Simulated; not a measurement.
Consider TaN in the rock salt structure (space group Fm-3m, No. 225; a = 4.4165 Å; relaxed with 0.1 eV smearing). Axes: x, y, z lie along the cube axes.

Calculations: PBE, spin-orbit coupling left out, earlier PAW set.

A first run, uniaxial strain ε_xx = +2.20 %, gives secant values C11 ≈ 610 GPa and C12 ≈ 140 GPa from its stress. A second run applies uniaxial stress, 8 GPa tension along x.

### Question
What does linear elasticity predict for Young's modulus in the second run, and what does the run give?

### Answer
Linear elasticity: (C11 − C12)(C11 + 2 C12)/(C11 + C12) = 560 GPa. The run gives 610 GPa; any difference comes from nonlinear terms at these strains and numerical noise.

Stability under load was not tested beyond the relaxation. The final runs are not spin-polarised. This is not the structure that TaN has at room temperature and ambient pressure.
